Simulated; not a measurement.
## A computed series for Sb2Te3: pressure series

Consider Sb$_{2}$Te$_{3}$ in the Bi2Te3 type structure (space group R-3m, No. 166; a = 4.286 Å, c = 30.930 Å (hexagonal axes)).

Cell and atoms are relaxed at each pressure.

The values are results of r2SCAN+rVV10 (PAW; 500 eV plane waves; no spin-orbit coupling), not measurements.

Computed cases, in order: pressure −1 GPa; 0 GPa (base); pressure 0.3 GPa; pressure 0.7 GPa; pressure 1.5 GPa; pressure 3 GPa; pressure 5 GPa; pressure 7.5 GPa; pressure 10 GPa.

Q: Between which two neighbouring cases does the band gap open or close?

A: Between pressure 1.5 GPa (0.10 eV) and pressure 3 GPa (zero). The whole series: pressure −1 GPa: 0.47 eV; 0 GPa (base): 0.27 eV; pressure 0.3 GPa: 0.23 eV; pressure 0.7 GPa: 0.19 eV; pressure 1.5 GPa: 0.10 eV; pressure 3 GPa: zero; pressure 5 GPa: zero; pressure 7.5 GPa: zero; pressure 10 GPa: zero.

The mesh was chosen for an insulator and is coarse for the gapless case. With Sb and Te present, leaving out spin-orbit coupling can change the band edges. Load acts through the strain it causes; cell and atoms are relaxed under it. No phonon test of stability was made. No other phases were tried under pressure. The final runs are not spin-polarised. The zero or small gap of Sb2Te3 can change with the level of theory.
